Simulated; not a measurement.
## A computed series for BaS: response to strain

The reference is BaS in the rock salt structure (space group Fm-3m, No. 225; a = 6.429 Å). Axes: x, y, z lie along the cube axes.

Strains are applied to the cell and any free atomic positions relax; under biaxial strain the out-of-plane vector relaxes too.

The values are results of PBE (PAW; 420 eV plane waves; no spin-orbit coupling), not measurements.

Notes on the quantities. pressure: mean of the normal stresses, compression positive.

```tsv
case	pressure	ratio −ε⊥/ε∥
base	-0.01 GPa	–
biaxial strain −3.00 %, plane normal [001], relaxed out of plane	2.48 GPa	0.41
biaxial strain −2.50 %, plane normal [001], relaxed out of plane	1.99 GPa	0.41
biaxial strain −2.00 %, plane normal [001], relaxed out of plane	1.54 GPa	0.40
biaxial strain −1.50 %, plane normal [001], relaxed out of plane	1.11 GPa	0.40
biaxial strain −1.00 %, plane normal [001], relaxed out of plane	0.71 GPa	0.39
biaxial strain +0.50 %, plane normal [001], relaxed out of plane	-0.33 GPa	–
biaxial strain +1.00 %, plane normal [001], relaxed out of plane	-0.62 GPa	0.41
biaxial strain +1.50 %, plane normal [001], relaxed out of plane	-0.91 GPa	0.39
biaxial strain +2.00 %, plane normal [001], relaxed out of plane	-1.17 GPa	0.39
```

No phonon test of stability was made.
